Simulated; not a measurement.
Structures of equal composition on the (0001) surface of 4H silicon carbide (Si plane on top): (√3x√3)R30° B adatom at H3; (√3x√3)R30° B adatom at T4. The slabs share one bottom face, and each structure is named by its start. These are constructed structures in small cells; real faces may alloy, dewet or reconstruct in larger ones, and not all known structures of the face are among them. Slabs of about 10 Å with all that they carry, Fermi-Dirac smearing of 0.025 eV. Bottom of the slabs: H caps. Relaxed from the named starts with such symmetry as they have, on meshes of like density; energies extrapolated to zero smearing; no spin-orbit coupling, no U. Spin-polarised runs, if any, are marked in brackets, and their order is one that fits the cell; the others ran without spin. Where a second, spin-polarised start was run, the lower counts.

Host crystal: 4H silicon carbide, with a band gap (PBE, scalar-relativistic without spin-orbit coupling).

All values below come from HSE06, at the PBE geometry (plane waves to 420 eV, PAW).

### Question
Order them by energy per 1x1 cell (lowest first) at the level HSE06, at the PBE geometry.

### Answer
(√3x√3)R30° B adatom at T4 (0.000 eV), (√3x√3)R30° B adatom at H3 (0.627 eV)
